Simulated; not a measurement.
Strongest site found for several adsorbates on W2C (0001) (3 W on top).

Host crystal: W2C, a metal or without a clear band gap (PBE).

Method: PBE (plane waves to 420 eV, PAW).

Counted are starts at which the adsorbate stayed whole and on top. Thin slabs; no dispersion, zero-point or thermal terms; negative values mean binding.

| adsorbate, area an adsorbate | reference | bonded to | E_ads (eV) | shortest bond to the host (Å) |
|---|---|---|---|---|
| Cl, 24 Å² | ½ Cl2(g) | 3 W | -3.03 | 2.52 |
| O, 24 Å² | ½ O2(g) | 3 W | … | 2.04 |
| F, 24 Å² | ½ F2(g) | W | -3.78 | 1.90 |
| N, 24 Å² | ½ N2(g) | 3 W | … | … |

Some entries are withheld; supply them.


- O, 24 Å², E_ads (eV): -4.74
- N, 24 Å², E_ads (eV): -2.61
- N, 24 Å², shortest bond to the host (Å): 1.98
